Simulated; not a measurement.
Enthalpy of formation (eV/atom) of solids drawn from the class of intermetallic compounds, at two levels: PBE (PAW), and r²SCAN0 (PAW).

| solid | PBE | r²SCAN0 | shift (eV/atom) |
|---|---|---|---|
| fluorite PtAl₂ | -0.883 | -1.101 | -0.218 |
| L1₀ (CuAu-type) FePt | -0.229 | -0.632 | -0.403 |
| CsCl-type PdIn | -0.486 | -0.801 | -0.315 |
| L1₂ (Cu3Au-type) Ni₃Fe | -0.089 | -0.318 | -0.229 |
| L1₂ (Cu3Au-type) Ni₃Al | -0.429 | -0.479 | -0.050 |
| fluorite AuAl₂ | -0.434 | -0.525 | -0.091 |
| L1₂ (Cu3Au-type) Al₃Sc | -0.454 | -0.536 | -0.082 |

The shifts run from -0.403 eV/atom to -0.050 eV/atom, with a median of -0.218 eV/atom.

Of 7 rows, r²SCAN0 is the larger in 0 and the smaller in 7.

Run without spin polarisation at r²SCAN0: fluorite PtAl2, CsCl-type PdIn, fluorite AuAl2, L1₂ (Cu3Au-type) Al3Sc, and the reference metals Pd and Pt. Exact exchange can make Pd and Pt magnetic, which would lower the references' energies and make the r²SCAN0 values of PdIn, PtAl2 and FePt less negative. Meta-GGAs and exact exchange favour moments, which can bear on L1₀ (CuAu-type) FePt, L1₂ (Cu3Au-type) Ni3Fe, L1₂ (Cu3Au-type) Ni3Al.

Density-functional runs with spin start from parallel moments for L1₀ (CuAu-type) FePt, parallel moments for L1₂ (Cu3Au-type) Ni3Fe, parallel moments for L1₂ (Cu3Au-type) Ni3Al.

Spin–orbit coupling is left out, also for the solids with elements from indium on (fluorite PtAl2, L1₀ (CuAu-type) FePt, CsCl-type PdIn, fluorite AuAl2); its size isn't shown.

Exact exchange on metals is sensitive to the k mesh. Formation is from the elements' reference phases, gases as molecules.

The solid named is at each level's own relaxed cell; a reference phase can be a single point on another level's cell. The program's density-functional and Hartree–Fock values are scalar-relativistic unless marked +SOC, with PAW data made under PBE.
